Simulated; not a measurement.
Here is the system:

```
ZnS
1.0
    3.71409     0.00000     0.00000
   -1.85704     3.27545     0.00000
    0.00000     0.00000     6.20765
Zn S
2 2
Cartesian
  0.00000   2.18436   0.00835
  1.85704   1.09109   3.11218
  0.00000   2.19943   2.31952
  1.85704   1.07602   5.42335
```

No spin polarisation.

Computed with PBEsol/PAW, no SOC. Settings: 10×10×6 k-points, 0.05 eV Fermi–Dirac smearing.

Q: Predict the valence-band top at Γ, band gap and stress.

A: The valence-band top at Γ (three highest levels, from the VBM) comes out as 0.00, -0.08, -0.18 eV and the band gap is 2.16 eV. The stress (xx, yy, zz, yz, xz, xy; compression positive) is (2.35, 1.12, 0.87, 0.00, 0.00, 0.00) GPa.

The cells carry an imposed strain or load. No phonon test of stability was made. The cell was made from ZnS in the wurtzite structure (space group P6_3mc, No. 186) by this change: uniaxial strain ε_xx = −1.80 %.
